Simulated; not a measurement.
**CdS under a change: x(Te) = 0.5, 12 atoms, Cm**

Consider CdS in the wurtzite structure (space group P6_3mc, No. 186; a = 4.1235 Å, c = 6.7111 Å).

The other end (x = 1) is CdTe in the wurtzite structure (space group P6_3mc, No. 186; a model cell, its experimental status unchecked): 34.18 Å³/atom, gap 0.69 eV; this end may not be an ambient phase.

It is then changed as follows: Te replaces 50.0 % of the S, ordered in a cell of 12 atoms (starting symmetry Cm) and fully relaxed.

Computed with DFT with PBEsol, PAW potentials and a 420 eV plane-wave cutoff, no spin-orbit coupling. Settings: 8×8×4 k-points, 0.05 eV Fermi–Dirac smearing, for the changed cell.

The volume per atom goes up by 4.428 Å³ (24.71 Å³ → 29.13 Å³) and the density grows by 0.62 g/cm³ to 5.48 g/cm³. The band gap falls by 0.69 eV, from 1.09 eV to 0.40 eV and the gap character (in this cell's own zone, which can be folded) remains direct at Γ. The valence-band top at Γ (three highest levels, from the VBM) becomes 0.00, -0.07, -0.32 eV (base: 0.00, 0.00, -0.05 eV) and the mixing energy amounts to +35 meV/atom (against an end that may be hypothetical). The deviation of the volume from the linear (Vegard-type) interpolation is -1.0 % and the bowing parameter b of this ordering, from Eg = [1−x] Eg[0] + x Eg[1] − b x [1−x], is 1.9 eV. The mean first-shell distances is S–Cd 2.562 Å (shortest in the end compound: 2.521 Å), Te–Cd 2.780 Å (shortest in the end compound: 2.809 Å).

Cost of the whole job for the changed cell (relaxation, final SCF and bands): about 21 core-minutes (a rough figure).

These are small ordered cells, not random alloys; other orderings at the same x differ. Spin-orbit coupling, missing from the scalar runs, can matter with Te. Whether these cells are dynamically stable was not tested. This is not the structure that CdTe has at room temperature and ambient pressure. k-point labels follow each cell's own Brillouin zone.
